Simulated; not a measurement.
A computed series for MoS2: response to strain

Consider MoS2 in the 3R-MoS2 type structure (space group R3m, No. 160; layered, stacked along the Cartesian z axis).

```yaml
crystal:
  lattice:
    - [1.57661, 0.91026, 5.99789]
    - [-1.57661, 0.91026, 5.99789]
    - [0.00000, -1.82051, 5.99789]
  atoms:
    - { symbol: Mo, position: [0.00002, 0.00002, 0.00002] }
    - { symbol: S, position: [0.75353, 0.75353, 0.75353] }
    - { symbol: S, position: [0.57975, 0.57975, 0.57975] }
```

Cartesian axes are those of the cell as printed.

Strains are applied to the cell and any free atomic positions relax; under biaxial strain the out-of-plane vector relaxes too.

Method: PBE-D3(BJ), no spin-orbit coupling, earlier PAW set.

Notes on the quantities. pressure: mean of the normal stresses, compression positive.

```csv
case,hole mass,out-of-plane strain,band gap,pressure
base,"1.0 mₑ along k, 0.59 mₑ across (at T)",–,0.77 eV,0.00 GPa
"biaxial strain −2.91 %, plane normal [001], relaxed out of plane","0.79 mₑ along k, 0.90 mₑ across (at T)",+1.61 %,(withheld),6.04 GPa
"biaxial strain −2.36 %, plane normal [001], relaxed out of plane",0.86 mₑ (at T),+1.30 %,0.85 eV,4.81 GPa
"biaxial strain −1.04 %, plane normal [001], relaxed out of plane","0.90 mₑ along k, 0.68 mₑ across (at T)",+0.56 %,0.80 eV,2.02 GPa
"biaxial strain −0.99 %, plane normal [001], relaxed out of plane","0.90 mₑ along k, 0.68 mₑ across (at T)",+0.53 %,0.80 eV,1.92 GPa
"biaxial strain −0.85 %, plane normal [001], relaxed out of plane","0.94 mₑ along k, 0.66 mₑ across (at T)",+0.46 %,0.79 eV,1.64 GPa
"biaxial strain −0.54 %, plane normal [001], relaxed out of plane","0.97 mₑ along k, 0.64 mₑ across (at T)",+0.29 %,(withheld),1.03 GPa
"biaxial strain +2.28 %, plane normal [001], relaxed out of plane","1.3 mₑ along k, 0.46 mₑ across (at T)",-1.22 %,(withheld),-3.97 GPa
isotropic strain −0.45 %,"0.96 mₑ along k, 0.59 mₑ across (at T)",–,0.74 eV,1.07 GPa
uniaxial strain ε_yy = +2.02 %,(withheld),–,0.76 eV,-1.93 GPa
```

**Question.** Some entries are withheld; estimate them.

**Answer.** 
- biaxial strain −2.91 %, plane normal [001], relaxed out of plane, band gap: 0.88 eV
- biaxial strain −0.54 %, plane normal [001], relaxed out of plane, band gap: 0.78 eV
- biaxial strain +2.28 %, plane normal [001], relaxed out of plane, band gap: 0.52 eV
- uniaxial strain ε_yy = +2.02 %, hole mass: 0.60 mₑ along x, 0.50 mₑ along y, 1.1 mₑ along z (at T)

Effective masses come from finite differences of ±0.01 Å⁻¹. Along k means along the line from Γ to the band edge. No phonon test of stability was made.
